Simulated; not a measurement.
Start of a relaxation of BaZr(S,Se)3 alloy cell Ba2Zr2S5Se (GdFeO3-type perovskite start), prepared with a machine-learned potential:

```yaml
crystal:
  lattice:
    - [0.04599, -0.00163, 7.11220]
    - [7.22183, -0.00482, 0.04657]
    - [-0.00678, 10.19256, -0.00231]
  atoms:
    - { symbol: Ba, position: [0.03100, 0.05823, 0.24067] }
    - { symbol: Ba, position: [0.98568, 0.94241, 0.75364] }
    - { symbol: Ba, position: [0.50889, 0.45412, 0.75214] }
    - { symbol: Ba, position: [0.48337, 0.54687, 0.24836] }
    - { symbol: Zr, position: [0.50042, 0.00079, 0.99121] }
    - { symbol: Zr, position: [0.99751, 0.49949, 0.99965] }
    - { symbol: Zr, position: [0.99134, 0.48860, 0.50255] }
    - { symbol: Zr, position: [0.51078, 0.00635, 0.50986] }
    - { symbol: Se, position: [0.57564, 0.99522, 0.24961] }
    - { symbol: S, position: [0.42671, 0.01649, 0.75043] }
    - { symbol: S, position: [0.06551, 0.50770, 0.75073] }
    - { symbol: S, position: [0.92814, 0.48575, 0.24973] }
    - { symbol: S, position: [0.79042, 0.21214, 0.96130] }
    - { symbol: S, position: [0.20953, 0.78658, 0.03045] }
    - { symbol: S, position: [0.29079, 0.29088, 0.03124] }
    - { symbol: S, position: [0.70827, 0.71021, 0.96218] }
    - { symbol: S, position: [0.70492, 0.70576, 0.53934] }
    - { symbol: S, position: [0.29343, 0.29341, 0.46783] }
    - { symbol: Se, position: [0.20300, 0.79255, 0.46628] }
    - { symbol: S, position: [0.79465, 0.20645, 0.54281] }
```

All values below come from PBE (plane waves to 420 eV, PAW). Scalar-relativistic, without spin–orbit coupling. Its k-point mesh 3×3×2, Fermi–Dirac width 0.01 eV.

Held fixed: nothing of the cell; free forces relaxed under 0.03 eV/Å.

Task: What does it relax into, and how much energy is released?

Result: The energy falls by 0.069 eV, and the end has space group P1.

```yaml
crystal:
  lattice:
    - [0.03493, -0.00522, 7.06506]
    - [7.21063, -0.01653, 0.03510]
    - [-0.02329, 10.15106, -0.00734]
  atoms:
    - { symbol: Ba, position: [0.02529, 0.06147, 0.24049] }
    - { symbol: Ba, position: [0.98774, 0.94398, 0.75351] }
    - { symbol: Ba, position: [0.50750, 0.45137, 0.75124] }
    - { symbol: Ba, position: [0.48758, 0.54610, 0.24904] }
    - { symbol: Zr, position: [0.49853, 0.99467, 0.99412] }
    - { symbol: Zr, position: [0.99758, 0.49487, 0.00130] }
    - { symbol: Zr, position: [0.00192, 0.48335, 0.50437] }
    - { symbol: Zr, position: [0.50994, 0.99198, 0.50903] }
    - { symbol: Se, position: [0.57012, 0.00440, 0.24995] }
    - { symbol: S, position: [0.43027, 0.01539, 0.75057] }
    - { symbol: S, position: [0.06157, 0.50676, 0.75089] }
    - { symbol: S, position: [0.93341, 0.49375, 0.24975] }
    - { symbol: S, position: [0.78677, 0.21404, 0.96256] }
    - { symbol: S, position: [0.21184, 0.78881, 0.02984] }
    - { symbol: S, position: [0.28901, 0.29223, 0.03045] }
    - { symbol: S, position: [0.71115, 0.71313, 0.96315] }
    - { symbol: S, position: [0.70668, 0.70624, 0.53758] }
    - { symbol: S, position: [0.29303, 0.29265, 0.46811] }
    - { symbol: Se, position: [0.19943, 0.79669, 0.46562] }
    - { symbol: S, position: [0.79061, 0.20814, 0.53843] }
```
